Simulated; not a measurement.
## Monolayer GaS under -4 % biaxial strain

These are HSE06, at the PBE geometry (plane waves to 420 eV, PAW) values and carry that method's errors.

Slab: 4 atoms; k 6x6x1, smearing 0.025 eV, dipole-corrected; single point; on the structure that PBE left under its start's symmetry; no spin, no spin-orbit, no U.

- gap of the slab on its k-mesh: 3.50 eV
- highest filled level below the top vacuum level: 7.11 eV
- cost: around 2.2 core-minutes (rough)
